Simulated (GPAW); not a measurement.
## A worked fit of the energy against the cutoff, with one run withheld: WSi2 (I4mm, 3 atoms in the cell)

```
WSi2
1.0
   -1.60018     1.60018     3.90326
    1.60018    -1.60018     3.90326
    1.60018     1.60018    -3.90326
Si W
2 1
Direct
  0.67141   0.67141   0.00000
  0.33500   0.33500   0.00000
  0.00000   0.00000   0.00000
```

Computed with PBE, GPAW PAW datasets PBE (gpaw-data 1.0.1) (plane waves; GPAW).

Base settings: mode = pw; ecut = 550 eV; xc = PBE; kpts = 5 5 5; mesh shift (steps) = 0 0 0; occupations.name = methfessel-paxton; occupations.width = 0.1 eV; occupations.order = 0; nbands = -9; convergence.density = 1e-05 e/electron.

The last step of the ladder, which sets the zero, is ecut = 1320 eV.

The starting cell has typed, rounded lattice constants, without a prior relaxation at this level. Its lattice was rescaled by up to half a per cent. One atom was moved a little off its site on purpose. Spin polarisation is off. Without a gap this mesh is coarse (it stands for a supercell whose shortest vector is 16 Å).

An empirical form for the window shown: the miss falls exponentially with the largest wave vector, which goes as √cutoff: ln(ΔF) = a + b·√cutoff.

| ecut | √cutoff (√eV) | F less the last step's (meV/atom) | ln of it |
|---|---|---|---|
| 220 eV | 14.832 | 95.72 | 4.561 |
| 250 eV | 15.811 | 62.31 | 4.132 |
| 275 eV | 16.583 | ? | ? |
| 300 eV | 17.321 | 28.89 | 3.363 |
| 330 eV | 18.166 | 17.73 | 2.875 |

Q: Fit the line to the 4 rows given and predict the withheld one.

A: Means: x̄ = 16.532, ȳ = 3.7327. Σ(x − x̄)(y − ȳ) = -3.389 and Σ(x − x̄)² = 6.702, so b = -0.5057 and a = ȳ − b·x̄ = 12.093; ΔF halves for each 1.37 in √cutoff. The largest residual of the fitted rows is 0.035. At x = 16.583 the line gives 3.707, that is 40.7 meV/atom. The run gave 42.28 meV/atom, a miss of 1.58 meV/atom (4 %). The table is a window of a longer ladder. The rows were chosen because the form fits them, the withheld one included, so this shows the method and is no test of the form.

Left out of this page: 10 runs of the series outside the window shown, repeating another row's setting, or not comparable.
